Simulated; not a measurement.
Starting geometry of a relaxation of a model of amorphous B₁₈Li₂₄O₃₉, as a machine-learned potential (CHGNet) left it. It is a model cell: composition and starting density were chosen by hand, and all elements were melted together.

```yaml
crystal:
  lattice:
    - [9.48140, 0.00000, 0.00000]
    - [0.00000, 9.48140, 0.00000]
    - [0.00000, 0.00000, 9.48140]
  atoms:
    - { symbol: B, position: [0.89780, 0.01920, 0.66389] }
    - { symbol: B, position: [0.13485, 0.91293, 0.93644] }
    - { symbol: B, position: [0.08117, 0.99429, 0.47502] }
    - { symbol: B, position: [0.32230, 0.36987, 0.61358] }
    - { symbol: B, position: [0.28947, 0.63060, 0.65559] }
    - { symbol: B, position: [0.82266, 0.78915, 0.24452] }
    - { symbol: B, position: [0.52966, 0.64225, 0.04568] }
    - { symbol: B, position: [0.93802, 0.22966, 0.41555] }
    - { symbol: B, position: [0.13884, 0.36173, 0.03083] }
    - { symbol: B, position: [0.43786, 0.11010, 0.21032] }
    - { symbol: B, position: [0.77917, 0.58176, 0.09687] }
    - { symbol: B, position: [0.79131, 0.55154, 0.81530] }
    - { symbol: B, position: [0.58190, 0.42340, 0.89818] }
    - { symbol: B, position: [0.43271, 0.83256, 0.19118] }
    - { symbol: B, position: [0.87485, 0.33084, 0.07718] }
    - { symbol: B, position: [0.43878, 0.43700, 0.38363] }
    - { symbol: B, position: [0.26574, 0.53412, 0.19251] }
    - { symbol: B, position: [0.63044, 0.99177, 0.71499] }
    - { symbol: Li, position: [0.42856, 0.33466, 0.11872] }
    - { symbol: Li, position: [0.33100, 0.35720, 0.85490] }
    - { symbol: Li, position: [0.23986, 0.73004, 0.40665] }
    - { symbol: Li, position: [0.41771, 0.83981, 0.85233] }
    - { symbol: Li, position: [0.82645, 0.77508, 0.56947] }
    - { symbol: Li, position: [0.94128, 0.05141, 0.10240] }
    - { symbol: Li, position: [0.84511, 0.82737, 0.95245] }
    - { symbol: Li, position: [0.62573, 0.21376, 0.50518] }
    - { symbol: Li, position: [0.13295, 0.16367, 0.76582] }
    - { symbol: Li, position: [0.21023, 0.00634, 0.25143] }
    - { symbol: Li, position: [0.72483, 0.01486, 0.31003] }
    - { symbol: Li, position: [0.40727, 0.08685, 0.73996] }
    - { symbol: Li, position: [0.99786, 0.50615, 0.27411] }
    - { symbol: Li, position: [0.63216, 0.12895, 0.00235] }
    - { symbol: Li, position: [0.99736, 0.50183, 0.56820] }
    - { symbol: Li, position: [0.03125, 0.66056, 0.77499] }
    - { symbol: Li, position: [0.25862, 0.09975, 0.01404] }
    - { symbol: Li, position: [0.06405, 0.74964, 0.11265] }
    - { symbol: Li, position: [0.68671, 0.31679, 0.28226] }
    - { symbol: Li, position: [0.19182, 0.26874, 0.36989] }
    - { symbol: Li, position: [0.18917, 0.85453, 0.66537] }
    - { symbol: Li, position: [0.82209, 0.25099, 0.82121] }
    - { symbol: Li, position: [0.60780, 0.65565, 0.34948] }
    - { symbol: Li, position: [0.43840, 0.88315, 0.51046] }
    - { symbol: O, position: [0.33860, 0.49276, 0.69370] }
    - { symbol: O, position: [0.82300, 0.90204, 0.15387] }
    - { symbol: O, position: [0.17242, 0.62336, 0.24668] }
    - { symbol: O, position: [0.64008, 0.63647, 0.13740] }
    - { symbol: O, position: [0.85808, 0.59506, 0.69782] }
    - { symbol: O, position: [0.98948, 0.93560, 0.57765] }
    - { symbol: O, position: [0.15131, 0.64105, 0.60997] }
    - { symbol: O, position: [0.31724, 0.18974, 0.21970] }
    - { symbol: O, position: [0.80211, 0.19074, 0.40117] }
    - { symbol: O, position: [0.76849, 0.79183, 0.37679] }
    - { symbol: O, position: [0.23360, 0.97142, 0.84288] }
    - { symbol: O, position: [0.20386, 0.92803, 0.44909] }
    - { symbol: O, position: [0.99677, 0.36115, 0.42237] }
    - { symbol: O, position: [0.30193, 0.24550, 0.67510] }
    - { symbol: O, position: [0.32682, 0.38551, 0.46589] }
    - { symbol: O, position: [0.70536, 0.42777, 0.81509] }
    - { symbol: O, position: [0.77450, 0.42851, 0.12229] }
    - { symbol: O, position: [0.55935, 0.03631, 0.59701] }
    - { symbol: O, position: [0.44467, 0.78639, 0.32324] }
    - { symbol: O, position: [0.39582, 0.49266, 0.25158] }
    - { symbol: O, position: [0.93553, 0.14646, 0.70730] }
    - { symbol: O, position: [0.83975, 0.20693, 0.01958] }
    - { symbol: O, position: [0.88134, 0.65719, 0.18806] }
    - { symbol: O, position: [0.40737, 0.97267, 0.15563] }
    - { symbol: O, position: [0.51794, 0.30295, 0.93455] }
    - { symbol: O, position: [0.37253, 0.74706, 0.66632] }
    - { symbol: O, position: [0.01388, 0.37685, 0.10688] }
    - { symbol: O, position: [0.77562, 0.94330, 0.70027] }
    - { symbol: O, position: [0.51837, 0.55440, 0.93184] }
    - { symbol: O, position: [0.81151, 0.61834, 0.94530] }
    - { symbol: O, position: [0.57469, 0.42768, 0.41566] }
    - { symbol: O, position: [0.57201, 0.15569, 0.22018] }
    - { symbol: O, position: [0.43031, 0.74743, 0.06511] }
    - { symbol: O, position: [0.16542, 0.26461, 0.93417] }
    - { symbol: O, position: [0.24614, 0.45935, 0.06409] }
    - { symbol: O, position: [0.57097, 0.98850, 0.84534] }
    - { symbol: O, position: [0.04726, 0.11723, 0.40190] }
    - { symbol: O, position: [0.12120, 0.96540, 0.07394] }
    - { symbol: O, position: [0.04846, 0.80314, 0.89977] }
```

Method: PBE, scalar-relativistic without spin-orbit coupling (plane waves to 420 eV, PAW). Sampling: the zone centre alone; Fermi-Dirac width 0.02 eV; no spin polarisation. The cell may change its volume and shape.

Cut-offs for bonds: B-B 1.97 Å, B-Li 2.35 Å, B-O 1.68 Å, Li-Li 2.86 Å, Li-O 2.52 Å, O-O 1.58 Å. Two cations that share two anions don't count as bonded, nor two that share one unless they lie closer than B-B 1.80 Å, B-Li 2.29 Å, Li-Li 2.78 Å.

Problem. What does the relaxation do?

Solution. The energy falls by 6 meV/atom in 16 steps, and the largest force component goes from 0.37 to 0.020 eV/Å. Self-consistency was reached. The volume changes by -1.2 %, to 842.5 Å³ (the energy change holds a step of up to some meV/atom where a fresh plane-wave basis is taken at the new cell). Stress components of up to 0.0 GPa stay. Mean coordination at one set of cut-offs (metal atoms count anions alone where O, N, F or Cl are present): B 3.06 to 3.06, Li 3.96 to 3.96, O 3.85 to 3.85.

Problem. Which 6 atoms move most, and how (Å, apart from the cell's own change and a common shift)?

Solution. 
```
atom     dx     dy     dz
----  -----  -----  -----
Li42   0.34  -0.21   0.12
O54   -0.26  -0.13  -0.10
O70    0.01  -0.03   0.25
O61    0.08  -0.17   0.15
O66   -0.07  -0.08   0.17
O43    0.19  -0.01  -0.04
```
